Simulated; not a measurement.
Base system: K in the bcc (W type) structure (space group Im-3m, No. 229; a = 5.347 Å).

Computed with r2SCAN/PAW, no SOC.

One change was made to it. Results:

The volume per atom shrinks by 33.115 Å³ (76.43 Å³ → 43.31 Å³); the band gap is still zero.

**Question.** Name the change that was made.
(A) K → Ca
(B) K → Li
(C) K → Sc
(D) K → Ba

**Answer.** A, K → Ca. For comparison, the volume per atom in the other runs: K → Ba gives 65.15 Å³; K → Sc gives 25.10 Å³; K → Li gives 21.04 Å³.

Stability against distortions was not tested. At ambient pressure Sc is hcp at room temperature and takes the bcc structure only at high temperature. All final runs are without spin polarisation. Sc has a high density of states at the Fermi level and may be magnetic at this level. This is not the structure that Ca has at room temperature and ambient pressure.
